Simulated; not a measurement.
For AlN (Fm-3m, No. 225, 2 atoms in the cell; start mp-1330; rocksalt, the high-pressure phase, run here at zero pressure; wurtzite is the stable phase at ambient pressure), PBEsol (PAW) gives:

- equilibrium lattice constant a: 4.045 Å
- band gap at the PBEsol cell: 4.55 eV

What does r²SCAN (PAW) give for the same quantities?


- lattice constant a: 4.038 Å (shrinks by 0.2 %)
- band gap at the PBEsol cell: 5.46 eV (increases by 0.91 eV)

Changes are worked out from the printed values.

Unless a cell is named, each level is at its own relaxed cell (PBEsol 8.28, r²SCAN 8.23 Å³/atom).

Density-functional gaps are differences of (generalised) Kohn–Sham levels.

Caveats: the relaxation could not lower the start's symmetry, so the cell can be a saddle point above a distorted one (PBEsol, r²SCAN). The program's density-functional and Hartree–Fock values are scalar-relativistic unless marked +SOC, with PAW data made under PBE.

A start named mp-… is a Materials Project structure.

The program is a first-principles code.
